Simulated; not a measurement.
PtSe$_{2}$ in the CdI2 type structure (space group P-3m1, No. 164; layered, stacked along the Cartesian z axis)

```cif
data_PtSe2
_chemical_formula_sum 'Pt1 Se2'
_space_group_name_H-M_alt 'P 1'
_space_group_IT_number 1
_cell_length_a 3.73037
_cell_length_b 3.73037
_cell_length_c 5.25181
_cell_angle_alpha 90.000
_cell_angle_beta 90.000
_cell_angle_gamma 120.000
loop_
_space_group_symop_operation_xyz
  'x, y, z'
loop_
_atom_site_label
_atom_site_type_symbol
_atom_site_fract_x
_atom_site_fract_y
_atom_site_fract_z
_atom_site_occupancy
Pt1 Pt 0.00000 0.00000 0.00000 1
Se1 Se 0.66667 0.33333 0.24709 1
Se2 Se 0.33333 0.66667 0.75291 1
```

Level of theory: r2SCAN+rVV10 (plane waves to 500 eV, PAW, no spin-orbit coupling), earlier PAW set. k-mesh 14×14×9 (Γ-centred); smearing 0.05 eV (Fermi–Dirac).

```json
{
 "volume_per_atom": "21.10 Å³",
 "density": "9.26 g/cm³",
 "band_gap": "zero",
 "total_energy": "-7830.101 eV/atom (σ→0; compares only within this code and set-up)"
}
```

With Pt present, leaving out spin-orbit coupling can change the band edges. No phonon test of stability was made. All final runs are without spin polarisation. The zero gap is that of a semimetal, as bulk PtSe2 is known to be: the highest filled and lowest empty bands overlap by about 0.21 eV on this k-mesh.

The program is a first-principles code.
